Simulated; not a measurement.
Here is the system:

```xyz
2
Lattice="0.0000 2.2491 2.2491 2.2491 0.0000 2.2491 2.2491 2.2491 0.0000" Properties=species:S:1:pos:R:3 pbc="T T T"
Ga     0.0000     0.0000     0.0000
N      3.3736     3.3736     3.3736
```

Level of theory: r2SCAN, rigid bands (plane waves, PAW, scalar-relativistic). Condition of this run: functional r2SCAN on the same cell. Geometry: cell and atoms relaxed with PBEsol.

Task: What conductivity effective mass do dilute electrons have at 300 K?

Result: 0.182 mₑ.

Task: What conductivity effective mass do dilute holes have at 300 K?

Result: 0.93 mₑ.

Task: And the band gap?

Result: 2.17 eV at this level; semilocal functionals usually fall short of the measured gap.

Rigid bands, one relaxation time for all states, no polarons. Spin-orbit coupling is left out; where it splits the top of the valence band it changes the hole mass and lowers the gap by about a third of the splitting. Geometry: cell and atoms relaxed with PBEsol.

GaN (F-43m) is not the form stable at room temperature and pressure; it is a metastable, high-pressure, high- or low-temperature or hypothetical form.
